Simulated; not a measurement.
Adsorption energy and surface dipole of H2 on the 1x1 (100) surface of beta Ga2O3 (cut with top plane Ga + 2 O), one in a 2x1 cell, started at the site 'top O', worked from the runs' numbers; total energies count from the potentials' own zero.

Host crystal: beta Ga2O3, with a band gap (PBE, scalar-relativistic without spin-orbit coupling).

Method: PBE with D3(BJ) dispersion (plane waves to 420 eV, PAW).

Set-up: 42 atoms, 10.2 Å thick at the start under the adsorbate (thin: gaps and levels are the slab's own); mesh 3x4x1; 0.01 eV smearing; dipole correction on; 20 atoms held, the rest relaxed; start symmetry kept, larger cells not searched; no spin, no spin-orbit, no U. At the end no host atom lies within bonding distance. In D3-corrected PBE this state lies 0.05 eV over the lowest of the starts that converged ('hollow Ga-O-O over Ga at depth 3.2 Å').

```csv
quantity,value
slab with the adsorbate,-74196.493 eV
"clean slab, same cell and mesh",-74164.705 eV
"reference, H2(g)",-31.747 eV
area of the cell,36.24 Å²
change of the step from the bottom to the top vacuum level,-0.002 eV
```

What is the adsorption energy against this reference?

E(slab + adsorbate) − E(slab) − E(reference) = -0.04 eV, so in this state the adsorbate is more stable than in the reference, at a coverage of 2.76 a nm².
